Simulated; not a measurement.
Electronic density of states of amorphous Si₂₈C₁₆N₂₄O₄H₈, density 2.30 g/cm³, on a 2×2×2 Γ-centred mesh with a Gaussian width of 0.1 eV; energies count from the Fermi level, whose place inside the gap is arbitrary. Cell and mesh are small, so fine structure isn't converged. Method: PBE, scalar-relativistic without spin-orbit coupling (plane waves to 420 eV, PAW). Sampling: a 2×2×2 Γ-centred mesh; Fermi-Dirac width 0.02 eV; no spin polarisation.

It comes from a melt-quench run on a machine-learned potential (CHGNet), relaxed afterwards by DFT. O and N atoms were pushed apart under 1.9 Å during the dynamics, to hinder bonds among them. The hot cell started wider than the set density and was brought back towards it in steps. It is the lowest in DFT energy of 2 quenches. It is a model cell: composition and starting density were chosen by hand, and all elements were melted together. No dispersion term was used. Its density started from a set value of 2.30 and ended at 2.30 g/cm³. The quench (nominally 500 K/ps over its main leg) was far faster than any real one, so the model tends to hold more defects than a real film. One small periodic cell is one sample of the glass; other quenches scatter about these values. The volume was held where the preparation left it, at a PBE pressure of -2.9 GPa (tension). Stress components on the final sampling reach 6.3 GPa. On a 2×2×2 Γ-centred mesh force components of up to 0.19 eV/Å stay, since the relaxation ran on the zone centre alone. Cycles of charging lowered its energy after that relaxation.

(E - EF (eV), states/(eV atom)): (-12.00, 0.10); (-11.90, 0.08); (-11.80, 0.15); (-11.70, 0.14); (-11.60, 0.12); (-11.50, 0.06); (-11.40, 0.09); (-11.30, 0.08); (-11.20, 0.04); (-11.10, 0.06); (-11.00, 0.14); (-10.90, 0.17); (-10.80, 0.16); (-10.70, 0.17); (-10.60, 0.19); (-10.50, 0.20); (-10.40, 0.20); (-10.30, 0.19); (-10.20, 0.18); (-10.10, 0.21); (-10.00, 0.24); (-9.90, 0.21); (-9.80, 0.22); (-9.70, 0.22); (-9.60, 0.22); (-9.50, 0.24); (-9.40, 0.21); (-9.30, 0.17); (-9.20, 0.20); (-9.10, 0.24); (-9.00, 0.23); (-8.90, 0.22); (-8.80, 0.19); (-8.70, 0.20); (-8.60, 0.26); (-8.50, 0.26); (-8.40, 0.21); (-8.30, 0.24); (-8.20, 0.29); (-8.10, 0.27); (-8.00, 0.26); (-7.90, 0.26); (-7.80, 0.29); (-7.70, 0.26); (-7.60, 0.31); (-7.50, 0.36); (-7.40, 0.38); (-7.30, 0.32); (-7.20, 0.31); (-7.10, 0.38); (-7.00, 0.38); (-6.90, 0.34); (-6.80, 0.35); (-6.70, 0.35); (-6.60, 0.38); (-6.50, 0.39); (-6.40, 0.40); (-6.30, 0.37); (-6.20, 0.35); (-6.10, 0.35); (-6.00, 0.37); (-5.90, 0.35); (-5.80, 0.33); (-5.70, 0.35); (-5.60, 0.38); (-5.50, 0.37); (-5.40, 0.38); (-5.30, 0.43); (-5.20, 0.46); (-5.10, 0.45); (-5.00, 0.43); (-4.90, 0.42); (-4.80, 0.44); (-4.70, 0.37); (-4.60, 0.36); (-4.50, 0.45); (-4.40, 0.44); (-4.30, 0.41); (-4.20, 0.42); (-4.10, 0.41); (-4.00, 0.38); (-3.90, 0.38); (-3.80, 0.37); (-3.70, 0.34); (-3.60, 0.36); (-3.50, 0.35); (-3.40, 0.31); (-3.30, 0.35); (-3.20, 0.37); (-3.10, 0.36); (-3.00, 0.33); (-2.90, 0.31); (-2.80, 0.28); (-2.70, 0.24); (-2.60, 0.24); (-2.50, 0.30); (-2.40, 0.39); (-2.30, 0.37); (-2.20, 0.27); (-2.10, 0.20); (-2.00, 0.20); (-1.90, 0.15); (-1.80, 0.14); (-1.70, 0.15); (-1.60, 0.16); (-1.50, 0.18); (-1.40, 0.23); (-1.30, 0.29); (-1.20, 0.29); (-1.10, 0.22); (-1.00, 0.15); (-0.90, 0.20); (-0.80, 0.22); (-0.70, 0.18); (-0.60, 0.13); (-0.50, 0.12); (-0.40, 0.04); (-0.30, 0.00); (-0.20, 0.00); (-0.10, 0.00); (0.00, 0.00); (0.10, 0.00); (0.20, 0.00); (0.30, 0.01); (0.40, 0.06); (0.50, 0.13); (0.60, 0.08); (0.70, 0.08); (0.80, 0.09); (0.90, 0.13); (1.00, 0.19); (1.10, 0.22); (1.20, 0.24); (1.30, 0.23); (1.40, 0.20); (1.50, 0.20); (1.60, 0.15); (1.70, 0.13); (1.80, 0.17); (1.90, 0.18); (2.00, 0.21); (2.10, 0.20); (2.20, 0.20); (2.30, 0.29); (2.40, 0.27); (2.50, 0.24); (2.60, 0.24); (2.70, 0.22); (2.80, 0.24); (2.90, 0.27); (3.00, 0.24); (3.10, 0.28); (3.20, 0.31); (3.30, 0.34); (3.40, 0.35)

The gap on this mesh is 0.93 eV; the broadening fills part of it in the curve.
